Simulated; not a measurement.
This concerns the energy change from cell B to cell A (net 1 C taken out, other atoms rearranged, in a slab cell of one graphene layer with vacancies). Reaction: cell B + 2 H2 (gas) → cell A + CH4 (gas). Negative: the products are lower in energy.

Cell A: a layer of C (graphite, P6₃/mmc), 71 atoms, hexagonal cell of 14.79 Å (189.4 Å²), symmetry P1 within 0.02 Å, 1.5 Å thick under 15 Å of vacuum, in-plane vectors held at the crystal's; planes from bottom to top: C70 | H, its two faces unlike (dipole correction applied); added, foreign or displaced atoms, above the top plane and within the planes: CH bound through C to 2 C at 1.49–1.58 Å; spin state with PBE: no moments, k-point mesh 2×2×1.
```yaml
crystal:
  lattice:
    - [14.78994, 0.00000, 0.00000]
    - [-7.39497, 12.80847, 0.00000]
    - [0.00000, 0.00000, 16.97924]
  atoms:
    - { symbol: C, position: [0.99987, 0.00047, 0.46815] }
    - { symbol: C, position: [0.11149, 0.05423, 0.46828] }
    - { symbol: C, position: [0.00409, 0.17016, 0.46744] }
    - { symbol: C, position: [0.11668, 0.22395, 0.46729] }
    - { symbol: C, position: [0.00417, 0.33527, 0.46792] }
    - { symbol: C, position: [0.11964, 0.38910, 0.46800] }
    - { symbol: C, position: [0.99869, 0.49933, 0.46925] }
    - { symbol: C, position: [0.11374, 0.55348, 0.47005] }
    - { symbol: C, position: [0.99608, 0.66380, 0.46972] }
    - { symbol: C, position: [0.10874, 0.71814, 0.47063] }
    - { symbol: C, position: [0.99603, 0.82983, 0.46906] }
    - { symbol: C, position: [0.10771, 0.88398, 0.46957] }
    - { symbol: C, position: [0.16281, 0.99457, 0.46913] }
    - { symbol: C, position: [0.27343, 0.04797, 0.46948] }
    - { symbol: C, position: [0.16846, 0.16509, 0.46790] }
    - { symbol: C, position: [0.28026, 0.21790, 0.46855] }
    - { symbol: C, position: [0.17891, 0.33471, 0.46745] }
    - { symbol: C, position: [0.29880, 0.38897, 0.46903] }
    - { symbol: C, position: [0.17418, 0.49930, 0.46968] }
    - { symbol: C, position: [0.28861, 0.55303, 0.47289] }
    - { symbol: C, position: [0.16673, 0.66311, 0.47146] }
    - { symbol: C, position: [0.27939, 0.71823, 0.47399] }
    - { symbol: C, position: [0.16361, 0.82855, 0.47069] }
    - { symbol: C, position: [0.27617, 0.88410, 0.47149] }
    - { symbol: C, position: [0.33062, 0.99410, 0.47053] }
    - { symbol: C, position: [0.44176, 0.05357, 0.47060] }
    - { symbol: C, position: [0.32713, 0.15566, 0.46911] }
    - { symbol: C, position: [0.43683, 0.21760, 0.46973] }
    - { symbol: C, position: [0.35275, 0.32590, 0.46922] }
    - { symbol: C, position: [0.35033, 0.49886, 0.47330] }
    - { symbol: C, position: [0.47042, 0.56101, 0.49380] }
    - { symbol: C, position: [0.33692, 0.66480, 0.47658] }
    - { symbol: C, position: [0.44896, 0.72449, 0.47899] }
    - { symbol: C, position: [0.33325, 0.83023, 0.47324] }
    - { symbol: C, position: [0.44443, 0.88908, 0.47304] }
    - { symbol: C, position: [0.49879, 0.00036, 0.47136] }
    - { symbol: C, position: [0.61094, 0.05958, 0.47065] }
    - { symbol: C, position: [0.49548, 0.16551, 0.47007] }
    - { symbol: C, position: [0.60579, 0.22451, 0.46988] }
    - { symbol: C, position: [0.47226, 0.32567, 0.46993] }
    - { symbol: C, position: [0.58871, 0.38805, 0.47048] }
    - { symbol: C, position: [0.59627, 0.56426, 0.47160] }
    - { symbol: C, position: [0.50812, 0.67424, 0.48326] }
    - { symbol: C, position: [0.61548, 0.73338, 0.47563] }
    - { symbol: C, position: [0.50204, 0.83557, 0.47489] }
    - { symbol: C, position: [0.61318, 0.89487, 0.47314] }
    - { symbol: C, position: [0.66804, 0.00572, 0.47089] }
    - { symbol: C, position: [0.77951, 0.06074, 0.46923] }
    - { symbol: C, position: [0.66463, 0.17022, 0.46973] }
    - { symbol: C, position: [0.77672, 0.22537, 0.46898] }
    - { symbol: C, position: [0.65317, 0.33528, 0.46990] }
    - { symbol: C, position: [0.76905, 0.38984, 0.46944] }
    - { symbol: C, position: [0.64691, 0.50119, 0.47126] }
    - { symbol: C, position: [0.76400, 0.55399, 0.47019] }
    - { symbol: C, position: [0.66444, 0.67189, 0.47120] }
    - { symbol: C, position: [0.77547, 0.72418, 0.46926] }
    - { symbol: C, position: [0.66984, 0.84188, 0.47231] }
    - { symbol: C, position: [0.78093, 0.89517, 0.46936] }
    - { symbol: C, position: [0.83581, 0.00490, 0.46863] }
    - { symbol: C, position: [0.94748, 0.05888, 0.46787] }
    - { symbol: C, position: [0.83444, 0.17113, 0.46848] }
    - { symbol: C, position: [0.94782, 0.22564, 0.46773] }
    - { symbol: C, position: [0.82980, 0.33593, 0.46888] }
    - { symbol: C, position: [0.94391, 0.38967, 0.46858] }
    - { symbol: C, position: [0.82415, 0.49930, 0.46947] }
    - { symbol: C, position: [0.93928, 0.55333, 0.46942] }
    - { symbol: C, position: [0.82632, 0.66496, 0.46941] }
    - { symbol: C, position: [0.93967, 0.71925, 0.46931] }
    - { symbol: C, position: [0.83288, 0.83598, 0.46903] }
    - { symbol: C, position: [0.94348, 0.88911, 0.46863] }
    - { symbol: H, position: [0.47347, 0.54456, 0.55695] }
```

Cell B: a layer of C (graphite, P6₃/mmc), 72 atoms, hexagonal cell of 14.79 Å (189.4 Å²), symmetry Cm within 0.02 Å, 1.4 Å thick under 16 Å of vacuum, in-plane vectors held at the crystal's; planes from bottom to top: C71 | H; added, foreign or displaced atoms, above the top plane: CH bound through C to 2 C at 1.39 Å; spin state with PBE: no moments, k-point mesh 2×2×1.
```
C71H
1.0
   14.78994     0.00000     0.00000
   -7.39497    12.80847     0.00000
    0.00000     0.00000    16.97924
C H
71 1
Direct
  0.99934   0.99921   0.46585
  0.10994   0.05352   0.46864
  0.00181   0.16762   0.47089
  0.11270   0.22207   0.47561
  0.00161   0.33412   0.47251
  0.11455   0.38954   0.47441
  0.99984   0.49968   0.47151
  0.11283   0.55458   0.47067
  0.99791   0.66453   0.46802
  0.10974   0.71949   0.46709
  0.99744   0.83062   0.46495
  0.10950   0.88603   0.46601
  0.16479   0.99634   0.46823
  0.27549   0.05097   0.47131
  0.16513   0.16356   0.47393
  0.27578   0.21686   0.48151
  0.17106   0.33436   0.47900
  0.28227   0.38807   0.48585
  0.17180   0.49946   0.47278
  0.28558   0.55426   0.47160
  0.16662   0.66453   0.46802
  0.27873   0.72016   0.46615
  0.16523   0.83046   0.46615
  0.27654   0.88603   0.46601
  0.33155   0.99634   0.46823
  0.44357   0.05352   0.46864
  0.33061   0.16122   0.47883
  0.44108   0.21686   0.48151
  0.33086   0.32518   0.49645
  0.43584   0.37167   0.51663
  0.34668   0.49931   0.47627
  0.46336   0.56139   0.46945
  0.33611   0.66516   0.46664
  0.44642   0.72267   0.46334
  0.33318   0.83062   0.46495
  0.44445   0.88784   0.46394
  0.49987   0.99921   0.46585
  0.61090   0.05697   0.46654
  0.49843   0.16356   0.47393
  0.60937   0.22207   0.47561
  0.49432   0.32518   0.49645
  0.60580   0.38807   0.48585
  0.59803   0.56139   0.46945
  0.50448   0.66860   0.46304
  0.61460   0.72919   0.45996
  0.50080   0.83354   0.46207
  0.61235   0.89202   0.46098
  0.66746   0.00184   0.46363
  0.77876   0.05752   0.46514
  0.66580   0.16762   0.47089
  0.77795   0.22379   0.47095
  0.66330   0.33436   0.47900
  0.77500   0.38954   0.47441
  0.65263   0.49931   0.47627
  0.76867   0.55426   0.47160
  0.66412   0.66860   0.46304
  0.77625   0.72267   0.46334
  0.66869   0.83739   0.45959
  0.77968   0.89202   0.46098
  0.83437   0.00184   0.46363
  0.94607   0.05697   0.46654
  0.83422   0.16843   0.46889
  0.94584   0.22379   0.47095
  0.83251   0.33412   0.47251
  0.94459   0.38918   0.47221
  0.82766   0.49946   0.47278
  0.94175   0.55458   0.47067
  0.82905   0.66516   0.46664
  0.94143   0.72016   0.46615
  0.83274   0.83354   0.46207
  0.94340   0.88784   0.46394
  0.47361   0.44723   0.54435
```

Reference: an isolated CH4 molecule (singlet) in a box of 12 × 12 × 13 Å.

Reference: an isolated H2 molecule (singlet) in a box of 11 × 11 × 13 Å.

Computed with an electronic-structure code (plane waves, PAW), the program's default PAW set, cutoff 420 eV, 500 eV for r2SCAN. The structures are at rest with PBE+D3(BJ), within the held lattices; other levels are single points on them. Neutral cells; Fermi-Dirac smearing of at most 0.05 eV in the solids, energies taken to zero width. The lattices are those relaxed with PBE+D3(BJ), so at other levels the solids can be strained, which adds to the spread. Larger cells are relaxed from a start prepared with the learned potential CHGNet, on a coarser mesh till forces fall under 0.03 eV/Å, which some starts already meet. A dispersion term (D3(BJ), or D4 for r2SCAN) was computed beside these levels and is taken off wherever the name lacks it. No zero-point or thermal terms. No structure search was made; lower ones may exist. No correction for cell size. The state moves with the level: A has a net moment of 0.3 μB with r2SCAN and 0.0 μB with PBE. The state moves with the level: A has a net moment of 0.3 μB with r2SCAN+D4 and 0.0 μB with PBE. Cell B carried small moments on its atoms during the relaxation and has none in the final PBE and r2SCAN runs, so a magnetic state may lie lower and shift the values. Cell B has symmetry Cm within 0.02 Å and got no random move, so less symmetric positions, which may lie lower, weren't tried.

Problem. Estimate the value that PBE+D3(BJ) returns for this input.

Solution. 0.87 eV, for cell B + 2 H2 (gas) → cell A + CH4 (gas).

Problem. List the value at the remaining levels and say how far they part.

Solution. 
```json
[
 {"Functional": "PBE", "value (eV)": "0.72", "less PBE+D3(BJ)": "-0.15"},
 {"Functional": "r2SCAN", "value (eV)": "1.03", "less PBE+D3(BJ)": "0.16"},
 {"Functional": "r2SCAN+D4", "value (eV)": "1.10", "less PBE+D3(BJ)": "0.23"}
]
```

The levels shown span 0.38 eV, from PBE (0.72) to r2SCAN+D4 (1.10).

The program is a first-principles code.
